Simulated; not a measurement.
A user runs the unnamed code on BaO (Fm-3m, 2 atoms in the cell) and asks whether the run is sound. The aim is a self-consistent single point with DFT, LDA (PW92), plane waves, PAW files made with PBE.

Cell that was meant: a = 3.9213 Å, b = 3.9213 Å, c = 3.9213 Å, α = 60.00°, β = 60.00°, γ = 60.00°.

Part of the input:

Unnamed-code input:
```yaml
  pseudopotentials: { paw: { folder: ./paw }, kind: paw }
scf:
  occupations: { method: fixed }
  max_iter: 40
  convergence: { dr2_threshold: 1.0e-22 eV }
output:
  forces: true
  eigenvalues: true
```

Output (repeated stretches shortened):

```
WARN basis.ecutwfc = 420 eV, the default
WARN dft: RAYON_NUM_THREADS=1 ignored (pool sized by the plan → 1); use --threads N
   [... lines left out ...]
PAW frozen core: O, regenerated for the run's functional, and the local potential with it
Initial density: superposition of atomic densities (chi_scale 0.1, normalization cell, long waves kept (reshape's long-wave potential 0.00 eV rms))
Initial wavefunctions: pseudopotential atomic-orbital guess
Eigensolver: davidson
Functional: x = slater, c = lda
SCF iter   1: F=—  HF=-6338.526144 eV  |F-HF|=—  |Δ(HF+E_count)|=         —  Δρ=1.10e-1  dr2=4.60e0  ethr=3.10e-3  ⟨swp⟩=4.6  Hψ=1957  notcnv=0  defer=35
all-band conjugate gradients solve this SCF's bands
preconditioner: auto → none
SCF iter   2: F=—  HF=-6339.130358 eV  |F-HF|=—  |Δ(HF+E_count)|=   6.04e-1  Δρ=1.23e-1  dr2=6.38e0  ethr=3.10e-3  ⟨swp⟩=3.6  Hψ=1075  notcnv=0  defer=53
   [... lines left out ...]
SCF iter  14: F=—  HF=-6337.689615 eV  |F-HF|=—  |Δ(HF+E_count)|=  8.19e-12  Δρ=1.17e-11  dr2=4.96e-20  ethr=9.19e-19 (applied; sched 1.00e-12)  ⟨swp⟩=1.0  Hψ=348  notcnv=0  defer=5
SCF iter  15: F=—  HF=-6337.689615 eV  |F-HF|=—  |Δ(HF+E_count)|=  1.82e-12  Δρ=1.08e-12  dr2=2.45e-22  ethr=9.19e-19 (applied; sched 1.00e-12)  ⟨swp⟩=1.0  Hψ=348  notcnv=0  defer=5
SCF iter  16: F=-6337.689615 eV  HF=-6337.689615 eV  |F-HF|=9.09e-13  |Δ(HF+E_count)|=    0.00e0  Δρ=2.30e-13  dr2=2.01e-23  ethr=1.00e-12  ⟨swp⟩=3.5  Hψ=1437  notcnv=0
SCF 1 converged in 16 iterations: F = -6337.689615 eV  dr2 = 2.01e-23
Free energy (F): -6337.689615 eV
Internal energy: -6337.689615 eV  (E = F + TS)
E sigma→0 (E₀):  -6337.689615 eV
Fermi energy:    8.148377 eV
--- Forces (eV/Å), atoms counted from 1 ---
  atom   1  Ba     0.00000000    -0.00000000     0.00000000
  atom   2  O      0.00000000    -0.00000000    -0.00000000
--- Stress (GPa, compression-positive) ---
       -4.534151       0.000000       0.000000
        0.000000      -4.534151      -0.000000
       -0.000000       0.000000      -4.534151
  P = ⅓ Tr σ = -4.5342 GPa (-45.342 kbar)
  The stress holds the Pulay correction. Without it, at fixed plane waves, as pw.x and ABINIT print it: P = -4.8448 GPa
```

### Question
Is this run sound? If not, what is wrong?

### Answer
The results can be used. The input holds a threshold far tighter than needed, beside a limit on iterations, which can do harm: each further decade of the residual costs iterations, and near the noise of double precision and of the grids the loop may never get there. Here it did none. The run converged in 16 iterations, and against the sound input the free energy hardly moves (within 1 meV/atom), the pressure stays at -4.53 GPa and the gap on the mesh stays at 1.918 eV. It cost iterations: the sound input took 9.

An input that runs soundly differs in these lines (not the only fix; some lines may just follow from the change or write a value another way):
```diff
-  max_iter: 40
-  convergence: { dr2_threshold: 1.0e-22 eV }
```

With that input, the run converged in 9 iterations: free energy E − TS (on the zero of these files) -6337.6896 eV; top of the valence band (on the code's own zero) 8.15 eV; gap on the k-point mesh 1.92 eV; pressure -4.53 GPa (DFT, LDA (PW92), plane waves, PAW files made with PBE).

On the sound input: the starting cell comes from a database of computed structures (which also holds hypothetical and non-ambient phases and stackings), without a prior relaxation at this level. Its lattice was rescaled by a random factor within 2.5 % of one. With a pressure of about -5 GPa the cell is away from its equilibrium volume at this level. The unnamed code's pressure includes its estimate of the finite-basis (Pulay) stress.
